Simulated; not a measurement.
Effect of O on a F site, symmetric start (arrangement A) on CaF2

The reference is an 18-atom supercell of CaF2 in the fluorite structure (space group Fm-3m, No. 225; a = 5.511 Å) at its relaxed geometry.

One thing is altered: a neutral O on a F site, symmetric start (arrangement A), atoms relaxed at fixed cell.

Calculations: PBE, no spin-orbit coupling. Settings: 5×4×5 k-points, 0.01 eV Fermi–Dirac smearing.

```json
[
 {"quantity": "pressure", "base": "0.0 GPa", "changed": "0.7 GPa", "shift": "+0.7 GPa"},
 {"quantity": "gap of the supercell", "base": "7.14 eV", "changed": "0.65 eV", "shift": "-6.49 eV"},
 {"quantity": "energy gained by relaxation", "base": "–", "changed": "0.05 eV", "shift": "–"},
 {"quantity": "largest displacement of a host atom from its site in the perfect cell", "base": "–", "changed": "0.06 Å", "shift": "–"},
 {"quantity": "mean distance from the defect site to its nearest host atoms", "base": "2.39 Å", "changed": "2.41 Å", "shift": "+0.025 Å"}
]
```

Final structure:

```xyz
18
Lattice="2.7555 5.5110 2.7555 2.7555 -5.5110 2.7555 5.5110 2.7555 -2.7555" Properties=species:S:1:pos:R:3 pbc="T T T"
Ca     5.5139    -0.0350     0.0029
Ca    -0.0076    -0.0115     0.0038
Ca     2.7593     2.7439    -0.0076
Ca     5.5232     5.4662     0.0123
Ca     2.7728     0.0128     2.7513
Ca     5.5068     2.7683     2.7728
O      6.8747     1.4455     1.3638
F      1.3895     1.3749     1.3601
F      4.1156     4.1303     1.3895
F      4.1295     1.3697    -1.3814
F      4.1385     1.3760     4.1364
F      4.1364    -1.3795     1.3830
F      6.8973    -1.4136     1.3864
F      1.3544    -1.3650     1.4007
F      4.1562     1.3905     1.3544
F      6.8837     4.1859     1.3727
F      4.1071    -1.3855     4.1467
F      6.9021     1.3700     4.1071
```

Other magnetic orders, which the real material may have, were not ruled out. The cell is small, so the values are those of an ordered compound at a high defect concentration; dilute-limit values will differ. The defect started on the symmetric site and kept its symmetry, so it may sit on a saddle. The defect cell is spin-polarised and ends with 1.0 μB.
